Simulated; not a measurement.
Defect calculation: Y_Si in silicon

Computed with PBE, PAW (plane waves to 420 eV). The supercell holds 64 host sites (2×2×2 repeats of the unit cell), with a 2×2×2 shifted k-point sampling for the final energies. Site at the start: the Si site. Charged cells carry a point-charge image correction with potential alignment at far atoms. Dielectric constants: PBE linear response of the host. Host gap at this level: 0.61 eV. These values are not converged in cell size to better than tenths of an eV. Levels are measured in PBE's own, too narrow, gap. Spin–orbit coupling is left out. Each state is the lowest found from its start.

Formation energies E_f are given with the Fermi level at the valence-band maximum. Chemical conditions: impurity bounded by its compound with the host (Δμ(Si) = 0.00 eV, Δμ(Y) = -1.17 eV, bounded by Y5Si3 (P6_3/mcm); only phases computed here count, gases as isolated molecules at 0 K). Reference phases: Si: silicon, Y: hcp Y.

```
charge         moment (μB)  largest move off a lattice site (Å)  image correction with alignment (eV)  E_f, impurity bounded by its compound with the host (eV)
------  ------------------  -----------------------------------  ------------------------------------  --------------------------------------------------------
+1†     not spin-polarised                                 0.95                                  0.26                                                         –
0†                quenched                                 1.22                                  0.00                                                      3.35
−1†     not spin-polarised                                 0.35                                 -0.05                                                         –
```

† Not settled in this cell, so no level is given: charge +1: level within 0.1 eV of a band edge or past it; charge 0: a level filled in part, carriers not clearly localised; charge −1: level within 0.1 eV of a band edge or past it.

Starting moments that weren't kept: charge 0 began with 1 μB and ended with 0.0.

All states together cost around 110 core-minutes (rough).
